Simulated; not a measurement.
# Effective masses and thermopower of KNbO3 (Pm-3m)

Input:

```
CELL_PARAMETERS angstrom
      4.02639     0.00000     0.00000
      0.00000     4.02639     0.00000
      0.00000     0.00000     4.02639
ATOMIC_POSITIONS crystal
  K  0.00000 0.00000 0.00000
  Nb 0.50000 0.50000 0.50000
  O  0.00000 0.50000 0.50000
  O  0.50000 0.00000 0.50000
  O  0.50000 0.50000 0.00000
```

Level of theory: PBE with spin-orbit coupling, rigid bands (plane waves, PAW). Condition of this run: functional PBE, cell relaxed with it. How the cell was made: cell and atoms relaxed with PBE.

| Property | Value |
|---|---|
| band gap | 1.49 eV |
| electron conductivity mass (300 K, dilute) | 0.48 mₑ |
| hole conductivity mass (300 K, dilute) | 2.1 mₑ |
| effective density of states N_c (300 K) | 2.9e19 cm⁻³ |
| effective density of states N_v (300 K) | 4.7e20 cm⁻³ |
| density-of-states mass, electrons | 1.10 mₑ |
| density-of-states mass, holes | 7.0 mₑ |
| Seebeck coefficient, n-type 1e19 cm⁻³, 300 K | -358 μV/K |
| best n-type power factor at 300 K for τ = 10 fs (best axis; densities from 1e16 to 1e21 cm⁻³ tried, whether or not they can be reached) | 27 μW/(cm·K²) at 3e20 cm⁻³ |
| Seebeck coefficient, p-type 1e19 cm⁻³, 300 K | 558 μV/K |

Rigid bands; masses and Seebeck coefficients take one relaxation time τ for all states and one kind of carrier; polarons and phonon drag are left out.

KNbO3 (Pm-3m): a high-temperature phase held by its symmetry.
